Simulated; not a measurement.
Take HgS in the zinc blende structure (space group F-43m, No. 216; a = 5.876 Å) as the base.

One thing is altered: every Hg is replaced by Cd; the structure is relaxed again.

Levels (PAW): PBEsol (420 eV, spin-orbit coupling left out); r2SCAN (500 eV, spin-orbit coupling left out); HSE06 (420 eV, spin-orbit coupling left out).

One geometry, relaxed with PBEsol, under each level:

Notes on the quantities. hole mass: degenerate bands, along [100].

```json
[
 {"level": "PBEsol", "band gap": "1.01 eV", "lowest conduction level above the VBM at special points": "Γ 1.01 eV; L 2.89 eV; X 3.39 eV; U 4.10 eV", "electron mass": "0.11 mₑ (at Γ)", "hole mass": "0.12, 0.75, 0.75 mₑ (at Γ)", "pressure": "0.00 GPa"},
 {"level": "r2SCAN", "band gap": "[?]", "lowest conduction level above the VBM at special points": "[?]", "electron mass": "[?]", "hole mass": "[?]", "pressure": "[?]"},
 {"level": "HSE06", "band gap": "2.17 eV", "lowest conduction level above the VBM at special points": "Γ 2.17 eV; L 4.12 eV; X 4.45 eV", "electron mass": "–", "hole mass": "–", "pressure": "–"}
]
```

Task: Give the withheld r2SCAN results.

Result: 
- r2SCAN, band gap: 1.61 eV
- r2SCAN, lowest conduction level above the VBM at special points: Γ 1.61 eV; L 3.49 eV; X 3.85 eV; U 4.60 eV
- r2SCAN, electron mass: 0.15 mₑ (at Γ)
- r2SCAN, hole mass: 0.17, 0.76, 0.76 mₑ (at Γ)
- r2SCAN, pressure: 1.76 GPa

Single points use the geometry relaxed with PBEsol. Their cutoffs differ, which shifts pressures a little. Effective masses come from finite differences of ±0.01 Å⁻¹. Whether these cells are dynamically stable was not tested. The final runs are not spin-polarised.
